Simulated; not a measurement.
**Response to strain in InAgTe2**

Consider InAgTe2 in the chalcopyrite structure (space group I-42d, No. 122; a = 6.569 Å, c = 12.999 Å). Axes: x, y, z lie along a, b, c of the conventional cell.

Strains are applied to the cell and any free atomic positions relax.

Method: PBE (PAW, no spin-orbit coupling).

Notes on the quantities. energy relative to the base: free energy F.

```csv
variant,shortest interatomic distance,energy relative to the base,largest internal atomic displacement
base,2.813 Å,0 meV/atom,–
tensor shear ε_xz = +0.80 %,2.811 Å,+0.5 meV/atom,0.017 Å
tensor shear ε_xz = +1.60 %,2.810 Å,+2.1 meV/atom,0.034 Å
tensor shear ε_xz = +1.20 %,2.811 Å,+1.2 meV/atom,0.025 Å
tensor shear ε_xz = +2.00 %,2.811 Å,+3.3 meV/atom,0.044 Å
```

Whether these cells are dynamically stable was not tested. All final runs are without spin polarisation.
